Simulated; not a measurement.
Given:

End structure of H on the 1x1 (110) surface of bcc W, one in a 3x3 cell, started at the site 'hollow W-W-W':

```xyz
37
Lattice="8.2730 0.0000 0.0000 -2.7577 7.7999 0.0000 0.0000 0.0000 26.0000" Properties=species:S:1:pos:R:3 pbc="T T T"
W      0.9192     1.3000     9.6951
W      0.0000     3.8999     9.6951
W     -0.9192     6.4999     9.6951
W      3.6769     1.3000     9.6951
W      2.7577     3.8999     9.6951
W      1.8385     6.4999     9.6951
W      6.4346     1.3000     9.6951
W      5.5153     3.8999     9.6951
W      4.5961     6.4999     9.6951
W      0.0000     0.0000    11.8698
W     -0.9192     2.6000    11.8698
W     -1.8385     5.1999    11.8698
W      2.7577     0.0000    11.8698
W      1.8384     2.6000    11.8698
W      0.9192     5.1999    11.8698
W      5.5154     0.0000    11.8698
W      4.5961     2.6000    11.8698
W      3.6769     5.1999    11.8698
W      0.9202     1.2993    14.1340
W      0.0002     3.9003    14.1324
W     -0.9203     6.4988    14.1298
W      3.6776     1.3013    14.1298
W      2.7610     3.8999    14.1311
W      1.8400     6.4988    14.1301
W      6.4342     1.2997    14.1324
W      5.5164     3.8992    14.1306
W      4.5973     6.4968    14.1311
W      0.0107    -0.0090    16.3282
W     -0.9279     2.6061    16.3194
W     -1.8341     5.1994    16.3092
W      2.7759    -0.0129    16.3044
W      1.8506     2.5929    16.3282
W      0.9191     5.1986    16.3049
W      5.5166     0.0006    16.3049
W      4.5980     2.5960    16.3092
W      3.6832     5.1954    16.3051
H      0.3571     1.6975    17.4179
```

Set-up: 37 atoms, 6.6 Å thick at the start under the adsorbate (thin: gaps and levels are the slab's own); mesh 4x4x1; 0.1 eV smearing; dipole correction on; 18 atoms held, the rest relaxed; held to the start's symmetry, so lower structures may exist; no spin, no spin-orbit, no U, no dispersion correction. At the end it is bonded to 3 W. In PBE it is, or lies within 0.03 eV of, the lowest of the starts that converged.

A negative adsorption energy means that the adsorbate is more stable on the surface than in its reference.

**Question.** What is the computed work function of the top face (PBE)?

**Answer.** 4.79 eV

**Question.** What is the computed change of the step from the bottom to the top vacuum level, against the clean slab (PBE)?

**Answer.** -0.026 eV

**Question.** Estimate the adsorption energy against ½ H2(g) that PBE returns for this input.

**Answer.** -0.76 eV

**Question.** Predict the change of the work function from PBE.

**Answer.** -0.029 eV
